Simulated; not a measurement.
Unnamed-code run on AlFe3 (P4mm, 4 atoms in the cell): self-consistent single point.

Method: PBEsol, default PAW files made with PBE (plane waves; the unnamed code).

The change in words: lattice scaled by 0.98. Reference geometry:
```xyz
4
Lattice="3.6211 0.0000 0.0000 0.0000 3.6211 0.0000 0.0000 0.0000 3.6211" Properties=species:S:1:pos:R:3 pbc="T T T"
Al     0.0000     0.0000     0.0500
Fe     0.0000     1.8105     1.8105
Fe     1.8105     0.0000     1.8105
Fe     1.8105     1.8105     0.0000
```
Moments meant for the start (each program seeds them in its own way; μB, in the order of the atoms Al Fe Fe Fe): 0.0 4.0 4.0 4.0.

Reference input (self-consistent single point, DFT, PBEsol, plane waves, default PAW files made with PBE): basis.ecutwfc = 30.9 Ry; kpoints.mp_grid.grid = 9 9 9; hamiltonian.xc = pbesol; hamiltonian.pseudopotentials = {kind: paw} (the program's default PAW files); magnetization.spin_polarized = true; scf.occupations.method = fermi_dirac; scf.occupations.width = 0.0073 Ry. This run's input differs from it in these lines:

```diff
@@ -3,5 +3,5 @@
   lattice:
-    - [3.621094, 0.000000, 0.000000]
-    - [0.000000, 3.621094, 0.000000]
-    - [0.000000, 0.000000, 3.621094]
+    - [3.548672, 0.000000, 0.000000]
+    - [0.000000, 3.548672, 0.000000]
+    - [0.000000, 0.000000, 3.548672]
   atoms:
```

Output, abridged:

```
SCF iter   1: F=—  HF=-13874.036117 eV  |F-HF|=—  |Δ(HF+E_count)|=         —  Δρ=2.37e-1 (↑2.37e-1 ↓1.11e-1)  dr2=6.37e0  dr2_m=1.19e1  M=6.154 μB ∫|m|=6.374 μB  β_m=0.30  ethr=3.10e-3  ⟨swp⟩=6.5  Hψ=21557  notcnv=0
Mixer restart at iter 1: flushing history
all-band conjugate gradients solve this SCF's bands
preconditioner: auto → Kerker (q_TF=auto, 2.789 Å⁻¹)
spin=Collinear: Kerker preconditioning applied to the charge; magnetization (m = ρ↑ − ρ↓) channel mixes plain (no charge-response kernel on spin).
   [... lines left out ...]
SCF iter  13: F=—  HF=-13871.781805 eV  |F-HF|=—  |Δ(HF+E_count)|=   1.94e-8  Δρ=7.80e-6 (↑4.50e-6 ↓7.80e-6)  dr2=6.30e-8  dr2_m=1.65e-9  M=6.342 μB ∫|m|=6.652 μB  β_m=0.98  ethr=3.85e-10  ⟨swp⟩=1.8  Hψ=6604  notcnv=0  defer=385
SCF iter  14: F=-13871.781805 eV  HF=-13871.781805 eV  |F-HF|=2.27e-8  |Δ(HF+E_count)|=   1.10e-9  Δρ=5.00e-6 (↑2.71e-6 ↓5.00e-6)  dr2=2.54e-8  dr2_m=8.31e-10  M=6.342 μB ∫|m|=6.652 μB  ethr=1.24e-10  ⟨swp⟩=7.0  Hψ=22453  notcnv=0
SCF 1 converged in 14 iterations: F = -13871.781805 eV  dr2 = 2.54e-8
Magnetization: 6.3421 μB (28.6710 up, 22.3290 down)
Absolute magnetization: 6.6525 μB (∫|ρ↑−ρ↓|, with the PAW one-centre terms)
Spin contamination: 0.0950 ħ² per cell (⟨S²⟩ above its minimum at these occupations)
Per-site moments (μB) at R_I (Å): [(-0.0738566044213587, 1.0208897769248146), (2.129596048203649, 1.0208897769248146), (2.1295960482036493, 1.0208897769248146), (2.1372410701724704, 1.0350821396053165)]
Free energy (F): -13871.781805 eV
Internal energy: -13871.678401 eV  (E = F + TS)
E sigma→0 (E₀):  -13871.730103 eV
Entropy (-TS):   -0.103404 eV (-25.851 meV/atom)
Fermi energy:    17.194299 eV
--- Forces (eV/Å), atoms counted from 1 ---
  atom   1  Al    -0.00000000     0.00000000    -0.56007763
  atom   2  Fe     0.00000000     0.00000000     0.29642325
   [... lines left out ...]
  atom   4  Fe     0.00000000     0.00000000    -0.03276904
--- Stress (GPa, compression-positive) ---
        7.656641       0.000000       0.000000
        0.000000       7.656641       0.000000
        0.000000       0.000000       7.614301
  P = ⅓ Tr σ = 7.6425 GPa (76.425 kbar)
  The stress holds the Pulay correction. Without it, at fixed plane waves, as pw.x and ABINIT print it: P = 7.5413 GPa
```

The run converged in 14 iterations. Against the reference run the free energy goes up by 8.3 meV/atom, the pressure goes from -3.37 to 7.64 GPa, the largest force goes from 0.473 to 0.560 eV/Å and the size of the net moment goes from 1.68 to 1.59 μB/atom.

The starting cell comes from a database of computed structures (which also holds hypothetical and non-ambient phases and stackings), without a prior relaxation at this level. Its lattice was rescaled by up to half a per cent. It has the L1₂ (Cu₃Au-type) arrangement, not the D0₃ structure in which Fe₃Al is known. The Al atom was moved a little off its site on purpose, which lowers the cubic symmetry to P4mm. For this run, on top of that: lattice scaled by 0.98. The magnetic order is the one reached from the typed start; others were not searched systematically. With a pressure of about 8 GPa the cell is away from its equilibrium volume at this level. The unnamed code's pressure includes its estimate of the finite-basis (Pulay) stress.

Keys are those of the unnamed code.
